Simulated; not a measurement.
```xyz
2
Lattice="0.0000 2.4187 2.4187 2.4187 0.0000 2.4187 2.4187 2.4187 0.0000" Properties=species:S:1:pos:R:3 pbc="T T T"
Be     0.0000     0.0000     0.0000
S      3.6281     3.6281     3.6281
```

Levels: band masses from HSE06, rigid bands; dielectric response from PBEsol.

Estimate the Fröhlich constants and the polar-limited mobilities at 300 K.

electrons: mass 0.36 mₑ, α = 0.37, about 1340 cm²/(V·s) by the iterated Boltzmann equation for weak coupling; holes: mass 0.64 mₑ, α = 0.49, about 560 cm²/(V·s) by the iterated Boltzmann equation for weak coupling (ε∞ 5.4, static ε 7.2, LO 83 meV).

Model: isotropic Fröhlich coupling of one parabolic band to one effective longitudinal optical (LO) phonon, from the dielectric constants and phonon modes at the zone centre, chosen so that α equals the sum over the polar modes. Acoustic, nonpolar, intervalley and impurity scattering are left out, and they lower the mobility further; with several valleys or bands the averaged mass is a rough stand-in. Semilocal functionals tend to overestimate ε∞, which makes α low and the mobility high.
